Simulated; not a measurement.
K: strain along the normal

K (bcc, Im-3m, 73.938 Å³/atom at rest) under an equal strain ε in the (001) plane with the normal axis free, as in a coherent film. PBE in a plane-wave DFT program (PAW, default set), 420 eV, 18×18×18 Γ-centred mesh, Fermi-Dirac smearing 0.10 eV; ions are relaxed within the symmetry of each cell.

Here s stands for strain and y for normal strain.

| strain (%) | normal strain (%) |
|---|---|
| -1.50 | 2.75 |
| -1.00 | 1.79 |
| -0.50 | 0.86 |
| 0.00 | 0.00 |
| 0.50 | -0.83 |
| 1.00 | -1.63 |
| 1.50 | -2.32 |
| 3.00 | ? |

The 7 complete rows are fitted with a straight line, y against s. Means: s 0, y 0.089. About the means, the sum of products is -11.870 and the sum of squares of s is 7.0000; the slope is their ratio. Least squares gives y = 0.089 - 1.6957·s. Residuals (row less fit): 0.117, 0.005, -0.077, -0.089, -0.071, -0.023, 0.135; standard error 0.101 (degrees of freedom: 5). The slope, -1.70 ± 0.04, is the elastic response of the normal axis, −2C12/C11 for this plane.

Task: Estimate the missing y (s = 3.00); what did the run itself give?

Result: y = 0.089 - 1.6957 × 3.0 = -4.998%. The calculation gives -4.24%, 0.758% above the prediction (10.8 % of the range of y in the table). The row lies outside the fitted rows, so this is an extrapolation. From the scatter of the fitted rows alone, a prediction at this place has a standard error of 0.158%, so the miss is 4.8 times that.

One order more, fitted to all 13 runs of the series, follows each within 0.02, so the miss is the next term of a smooth law. In a metal these values are sensitive to mesh and smearing; energies are taken to zero smearing, stresses follow the free energy. Rows are the converged runs of the series near zero and its far end; series whose fitted rows scatter by over a few per cent of the range, as at a crossing or softening among them, aren't shown in this form. Most that stay on the fit to the last digits aren't either.
